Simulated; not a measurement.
The reference is Ti (space group P6/mmm, No. 191; a = 4.581 Å, c = 2.832 Å; a cell from a computed database, its experimental status unchecked; relaxed with 0.1 eV smearing). Axes: x lies along a and z along c of the hexagonal cell.

All numbers come from PBE, spin-orbit coupling left out, earlier PAW set.

Perturbation: a pure shear with ε_xy = ε_yx = 0.0175, atoms relaxed at fixed cell.

Task: Predict the stress tensor and what it implies for the stiffness.

Result: Stress of the strained cell less that of the base (GPa, compression positive):
```
    0.1    -1.9     0.0
   -1.9     0.1     0.0
    0.0     0.0     0.0
```

Then −Δσ/γ with γ = 2ε = 0.0350 gives secant stiffness values (nonlinear terms included at this strain): C66 ≈ 55 GPa.

No phonon test of stability was made. The final runs are not spin-polarised. This is not the structure that Ti has at room temperature and ambient pressure.
